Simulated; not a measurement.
Start of a relaxation of (MgO)6/(ZnO)6 wurtzite (0001) superlattice on GaN (MgO held in this type, which need not be the stable form):

```yaml
crystal:
  lattice:
    - [3.21814, 0.00000, 0.00000]
    - [-1.60907, 2.78699, 0.00000]
    - [0.00000, 0.00000, 31.84210]
  atoms:
    - { symbol: Mg, position: [0.33333, 0.66667, 0.00000] }
    - { symbol: O, position: [0.33333, 0.66667, 0.06165] }
    - { symbol: Mg, position: [0.66667, 0.33333, 0.08198] }
    - { symbol: O, position: [0.66667, 0.33333, 0.14364] }
    - { symbol: Mg, position: [0.33333, 0.66667, 0.16397] }
    - { symbol: O, position: [0.33333, 0.66667, 0.22562] }
    - { symbol: Mg, position: [0.66667, 0.33333, 0.24595] }
    - { symbol: O, position: [0.66667, 0.33333, 0.30761] }
    - { symbol: Mg, position: [0.33333, 0.66667, 0.32794] }
    - { symbol: O, position: [0.33333, 0.66667, 0.38959] }
    - { symbol: Mg, position: [0.66667, 0.33333, 0.40992] }
    - { symbol: O, position: [0.66667, 0.33333, 0.47158] }
    - { symbol: Zn, position: [0.33333, 0.66667, 0.49258] }
    - { symbol: O, position: [0.33333, 0.66667, 0.55626] }
    - { symbol: Zn, position: [0.66667, 0.33333, 0.57726] }
    - { symbol: O, position: [0.66667, 0.33333, 0.64094] }
    - { symbol: Zn, position: [0.33333, 0.66667, 0.66194] }
    - { symbol: O, position: [0.33333, 0.66667, 0.72562] }
    - { symbol: Zn, position: [0.66667, 0.33333, 0.74662] }
    - { symbol: O, position: [0.66667, 0.33333, 0.81030] }
    - { symbol: Zn, position: [0.33333, 0.66667, 0.83131] }
    - { symbol: O, position: [0.33333, 0.66667, 0.89499] }
    - { symbol: Zn, position: [0.66667, 0.33333, 0.91599] }
    - { symbol: O, position: [0.66667, 0.33333, 0.97967] }
```

All values below come from PBE (plane waves to 420 eV, PAW). Spin–orbit coupling is left out. Its k-point mesh 9×9×1, Fermi–Dirac width 0.01 eV.

Held fixed: cell quantities a, b, angles; free forces relaxed under 0.02 eV/Å.

What does it relax into, and how much energy is released?

The energy falls by 0.051 eV, and the end has space group P3m1, which the start had and the run cannot lower.

```yaml
crystal:
  lattice:
    - [3.21814, 0.00000, 0.00000]
    - [-1.60907, 2.78699, 0.00000]
    - [0.00000, 0.00000, 31.98890]
  atoms:
    - { symbol: Mg, position: [0.33333, 0.66667, 0.99748] }
    - { symbol: O, position: [0.33333, 0.66667, 0.05969] }
    - { symbol: Mg, position: [0.66667, 0.33333, 0.08019] }
    - { symbol: O, position: [0.66667, 0.33333, 0.14236] }
    - { symbol: Mg, position: [0.33333, 0.66667, 0.16285] }
    - { symbol: O, position: [0.33333, 0.66667, 0.22502] }
    - { symbol: Mg, position: [0.66667, 0.33333, 0.24552] }
    - { symbol: O, position: [0.66667, 0.33333, 0.30768] }
    - { symbol: Mg, position: [0.33333, 0.66667, 0.32818] }
    - { symbol: O, position: [0.33333, 0.66667, 0.39035] }
    - { symbol: Mg, position: [0.66667, 0.33333, 0.41095] }
    - { symbol: O, position: [0.66667, 0.33333, 0.47324] }
    - { symbol: Zn, position: [0.33333, 0.66667, 0.49527] }
    - { symbol: O, position: [0.33333, 0.66667, 0.55774] }
    - { symbol: Zn, position: [0.66667, 0.33333, 0.57925] }
    - { symbol: O, position: [0.66667, 0.33333, 0.64179] }
    - { symbol: Zn, position: [0.33333, 0.66667, 0.66331] }
    - { symbol: O, position: [0.33333, 0.66667, 0.72585] }
    - { symbol: Zn, position: [0.66667, 0.33333, 0.74737] }
    - { symbol: O, position: [0.66667, 0.33333, 0.80991] }
    - { symbol: Zn, position: [0.33333, 0.66667, 0.83142] }
    - { symbol: O, position: [0.33333, 0.66667, 0.89396] }
    - { symbol: Zn, position: [0.66667, 0.33333, 0.91558] }
    - { symbol: O, position: [0.66667, 0.33333, 0.97797] }
```
